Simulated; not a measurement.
Consider KNbO₃ (space group P4mm, No. 99; a = 3.969 Å, c = 4.067 Å).

Now apply this change: an isotropic linear strain of +0.93 %; the atoms relax in the strained cell.

Levels (PAW): PBEsol (420 eV, spin-orbit coupling left out); PBEsol+SOC (420 eV, spin-orbit coupling included).

The geometry is relaxed with PBEsol.

| Property | Result |
|---|---|
| PBEsol smallest direct gap | 2.38 eV |
| PBEsol gap character | indirect, A → Γ |
| PBEsol band gap | 1.52 eV |

What does PBEsol+SOC give at this geometry for the smallest direct gap, gap character and band gap?

The smallest direct gap falls by 0.024 eV to 2.35 eV; the gap character remains indirect, A → Γ; the band gap is still 1.52 eV.

Single points use the geometry relaxed with PBEsol. Differences between runs with and without spin-orbit coupling are approximate. No phonon test of stability was made. This is not the structure that KNbO3 has at room temperature and ambient pressure.
